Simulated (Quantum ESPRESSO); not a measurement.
**A series of runs on Cs2O (R-3m, 3 atoms in the cell)**

```
CELL_PARAMETERS angstrom
      2.12800    -1.22860     6.33000
      0.00000     2.45720     6.33000
     -2.12800    -1.22860     6.33000
ATOMIC_POSITIONS crystal
  Cs 0.25600 0.25600 0.25600
  Cs 0.74400 0.74400 0.74400
  O  0.00000 0.00000 0.00000
```

Base run A: PBEsol, GBRV 1.5 ultrasoft (PBESOL) pseudopotentials (Quantum ESPRESSO), self-consistent single point.

Its settings: ecutwfc = 40 Ry; ecutrho = 200 Ry; occupations = smearing; smearing = cold; degauss = 0.0073499 Ry; potentials = {Cs: cs_pbesol_v1.uspp.F.UPF, O: o_pbesol_v1.2.uspp.F.UPF}; K_POINTS = automatic 9 9 9 0 0 0; conv_thr = 1e-09 Ry.

The starting cell comes from a database of published, mostly measured structures (it also holds non-ambient and calculated ones), without a prior relaxation at this level.

ΔF is the free energy per atom less that of run A. 

```csv
run,K_POINTS,ΔF (meV/atom),pressure (GPa),largest force (eV/Å),gap on the mesh (eV),k-points
A,automatic 9 9 9 0 0 0,0.00,-0.89,0.178,1.078,85
B,automatic 5 5 5 0 0 0,0.15,-0.89,0.179,1.124,19
C,automatic 6 6 6 0 0 0,0.02,-0.89,0.178,1.056,32
D,automatic 7 7 7 0 0 0,0.01,-0.89,0.178,1.092,44
```

Run B against A: The free energy stays essentially unchanged (within 1 meV/atom), the pressure stays at -0.89 GPa, the largest force hardly changes (0.178 to 0.179 eV/Å) and the gap on the mesh goes from 1.078 to 1.124 eV.

Run C against A: The free energy hardly moves (within 1 meV/atom), the pressure stays at -0.89 GPa, the largest force stays at 0.178 eV/Å and the gap on the mesh goes from 1.078 to 1.056 eV.

Run D against A: The free energy hardly moves (within 1 meV/atom), the pressure stays at -0.89 GPa, the largest force stays at 0.178 eV/Å and the gap on the mesh goes from 1.078 to 1.092 eV.
